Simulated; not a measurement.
Step 3 of the relaxation of Cs interstitial in graphite, charge 0: positions (Å) and forces (eV/Å). The numbers are results of PBE-D3(BJ), PAW (plane waves to 420 eV), not measurements. 3×3×4 Γ-centred k-points, no spin polarisation. The relaxation began from host sites, with small random moves. Other starts of this defect can end lower.

```
65
Lattice="9.8597 0.0000 0.0000 -4.9298 8.5387 0.0000 0.0000 0.0000 6.7497" Properties=species:S:1:pos:R:3:forces:R:3 pbc="T T T"
C      0.0151    -0.0159     1.9561   -0.3705   -0.5976    2.2559
C      0.0180    -0.0316     4.8266   -0.5816   -0.3394   -2.6948
C      0.0102     1.4435     2.1123   -0.3100    0.0691    3.6657
C      1.2917     0.7075     4.8012   -0.4389   -0.0744   -1.7561
C     -1.2678     2.1561     1.9091    0.5441   -0.0040    2.1653
C     -1.2640     2.1501     4.8478   -0.4071    0.7854   -2.0512
C     -1.2442     3.5663     1.7594   -0.0440   -0.1709    0.3807
C     -0.0035     2.8982     4.8372    0.0107   -0.3538   -1.6434
C     -2.4717     4.2752     1.6948   -0.0264   -0.0177   -0.0039
C     -2.4638     4.2746     5.0615   -0.1774    0.0532    0.0251
C     -2.4662     5.6953     1.6824   -0.0162    0.0935   -0.1378
C     -1.2454     4.9883     5.0511    0.1725    0.0779    0.0250
C     -3.6972     6.4043     1.6875    0.0556   -0.0025    0.0489
C     -3.6841     6.4012     5.0637   -0.0873   -0.0816    0.0057
C     -3.6856     7.8250     1.7472   -0.3508    0.1610    0.8353
C     -2.4633     7.1097     5.0665    0.0197    0.1826   -0.0255
C      2.4680     0.0131     1.6943    0.0286   -0.3992    0.3287
C      2.4785     0.0074     5.0288   -0.1445   -0.0555   -0.6456
C      2.4634     1.4319     1.7339    0.3287    0.3418    0.6036
C      3.7092     0.7253     5.0657    0.1239   -0.1831   -0.0035
C      1.2605     2.1695     1.9063   -0.1283   -0.1592    2.1096
C      1.2620     2.1757     4.8363    0.1846   -0.2502   -1.9568
C      1.2294     3.5764     1.7247    0.2751   -0.3430    0.6986
C      2.4664     2.8641     5.0142    0.1361   -0.2597   -0.3121
C     -0.0084     4.2689     1.7178    0.0244    0.4082    0.0990
C     -0.0043     4.2877     5.0037    0.1307   -0.1965   -0.2352
C     -0.0052     5.6935     1.6936    0.0105   -0.0598   -0.0790
C      1.2416     4.9911     5.0528   -0.2427    0.1198   -0.0266
C     -1.2349     6.4092     1.6892   -0.0055   -0.0038   -0.0590
C     -1.2368     6.4067     5.0737    0.2024    0.0386    0.0343
C     -1.2281     7.8344     1.6793   -0.2081   -0.0085   -0.0810
C     -0.0013     7.1172     5.0660    0.0273    0.0355    0.0144
C      4.9323     0.0027     1.6864    0.0360    0.1595   -0.0951
C      4.9330     0.0019     5.0715   -0.2026    0.0320    0.0779
C      4.9284     1.4282     1.6792    0.1257   -0.1799   -0.1765
C      6.1527     0.7173     5.0461    0.0952   -0.0624   -0.0228
C      3.7004     2.1391     1.6832   -0.1616    0.0669   -0.0147
C      3.7035     2.1368     5.0574   -0.1048    0.1685   -0.0294
C      3.6945     3.5605     1.6820    0.1089    0.1053    0.0121
C      4.9265     2.8497     5.0717    0.1671    0.0949    0.0675
C      2.4650     4.2779     1.6774    0.0445   -0.0165   -0.0430
C      2.4643     4.2870     5.0573    0.1448    0.0170   -0.0390
C      2.4649     5.6964     1.6818   -0.0040    0.0754   -0.1465
C      3.7003     4.9856     5.0709   -0.0424    0.0373    0.0816
C      1.2291     6.4044     1.6916    0.0867    0.0135   -0.0554
C      1.2344     6.4105     5.0682   -0.1444   -0.0890   -0.0090
C      1.2334     7.8273     1.6896    0.1499    0.0026   -0.1082
C      2.4665     7.1060     5.0410   -0.0303    0.2065   -0.0253
C      7.4038    -0.0080     1.7105   -0.3552    0.3521    0.1764
C      7.3886    -0.0010     4.9798   -0.0852    0.1561   -0.2810
C      7.3963     1.4237     1.7210   -0.3116   -0.0213    0.8326
C      8.5721     0.7116     4.7934    0.9250   -0.8640   -1.9026
C      6.1613     2.1358     1.6782    0.0265    0.0037    0.0006
C      6.1542     2.1316     5.0622   -0.1845    0.0122   -0.0264
C      6.1611     3.5571     1.6893   -0.0850    0.1172   -0.0238
C      7.3853     2.8456     5.0372    0.3697    0.0491   -0.5389
C      4.9288     4.2711     1.6859   -0.0198   -0.0489    0.0013
C      4.9309     4.2713     5.0636    0.0218    0.0429    0.0906
C      4.9317     5.6929     1.6919   -0.0512   -0.0233    0.0270
C      6.1659     4.9817     5.0709   -0.0754   -0.0282    0.0935
C      3.6999     6.4037     1.6969   -0.0042   -0.0431    0.0502
C      3.6895     6.4032     5.0573    0.1603   -0.0557   -0.0308
C      3.6975     7.8220     1.7655    0.6574    0.1230    0.7754
C      4.9348     7.1103     5.0273    0.0114    0.6497   -0.5895
Cs    -0.0012     1.3107     6.7260   -0.0044    0.1408    0.2873
```

The cell's energy here lies 3.92 eV above the relaxed end, reached after 8 steps.
